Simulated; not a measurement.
Consider S-vacancy pair (S on one host P site, one P site vacant) in zinc-blende AlP, neutral cell. The step: a nearby P atom hops onto the vacant site (S-vacancy distance between ideal sites 3.90 Å throughout); the atom moves 3.65 Å along (-0.47, 0.46, 0.02) of the unit cell; the moving atom starts with neighbours Al at 2.38, Al at 2.39, Al at 2.48, Al at 2.59 Å and ends with Al at 2.36, Al at 2.38, 2 Al at 2.39 Å. DFT values are from the program (plane-wave PAW, 420 eV unless said) in a cell of 64 host sites, spin-restricted, static, with no finite-size correction. The charge state is imposed; whether it is stable for some Fermi level was not computed. Forms of the defect that were not tried may lie lower. For the PBE band: the saddle point's order was not checked.

```json
[
 {"Level": "CHGNet universal potential (has no charge state), its own band", "Forward barrier (eV)": "0.82", "Cost of the band or of the saddle's single point": "-"},
 {"Level": "PBE, a 2×2×2 k-point mesh shifted by half a step, band relaxed", "Forward barrier (eV)": "1.81", "Cost of the band or of the saddle's single point": "around 2.0 core-hours (rough)"},
 {"Level": "PBE, a 3×3×3 k-point mesh shifted by half a step, same geometries", "Forward barrier (eV)": "1.80", "Cost of the band or of the saddle's single point": "roughly 3 core-minutes"},
 {"Level": "r2SCAN at 500 eV, a 2×2×2 k-point mesh shifted by half a step, same geometries", "Forward barrier (eV)": "2.01", "Cost of the band or of the saddle's single point": "very roughly 2.3 core-minutes"}
]
```

The program is a first-principles code.
